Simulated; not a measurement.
## A short convergence ladder for HfSi2 (Cmcm, 6 atoms in the cell)

```
HfSi2
1.0
    1.82886    -7.31783     0.00000
    1.82886     7.31783     0.00000
    0.00000     0.00000     3.65956
Hf Si
2 4
Direct
  0.89426   0.10574   0.25000
  0.10574   0.89426   0.75000
  0.25021   0.74979   0.25000
  0.74979   0.25021   0.75000
  0.44717   0.55283   0.75000
  0.55283   0.44717   0.25000
```

Base method: LDA (PW92), default PAW files made with PBE (plane waves).

Base settings: basis.ecutwfc = 30.9 Ry; kpoints.mp_grid.grid = 8 8 8; hamiltonian.xc = lda; hamiltonian.pseudopotentials = {kind: paw} (the program's default PAW files); scf.occupations.method = gaussian; scf.occupations.width = 0.0073 Ry.

Core times come from one kind of shared machine, to one figure; runs under 30 s give none.

**Zone-centre phonons against the cutoff**

In this ladder: phonons.method = dfpt.

The mesh stays at the base's, so the ladder's end is converged at best in this setting alone.

Frequencies are those of the unrelaxed cell, without the LO-TO term of polar crystals.

Only quantities that move along the ladder and can be compared are tabulated.

| basis.ecutwfc | highest zone-centre frequency (cm⁻¹) | lowest optical frequency (cm⁻¹) | core time / last (rough) |
|---|---|---|---|
| 15.4 Ry | 438.0 | 93.7 | 0.3 |
| 21.7 Ry | 430.6 | 96.8 | 0.5 |
| 26.1 Ry | 431.2 | 97.3 | 0.7 |
| 30.9 Ry | 431.4 | 97.2 | 1 |

Coarsest basis.ecutwfc that holds the highest zone-centre frequency within 1 cm⁻¹ of the last step, with all finer ones: 21.7 Ry; the step before is off by 6.6 cm⁻¹.

Coarsest basis.ecutwfc that holds the lowest optical frequency within 1 cm⁻¹ of the last step, with all finer ones: 21.7 Ry; the step before is off by 3.6 cm⁻¹.

On the base run: the starting cell comes from a database of computed structures (which also holds hypothetical and non-ambient phases and stackings), without a prior relaxation at this level. Its lattice was rescaled by up to half a per cent. In the base run, with a pressure of about -6 GPa the cell is away from its equilibrium volume at this level.

Keys are those of the program.
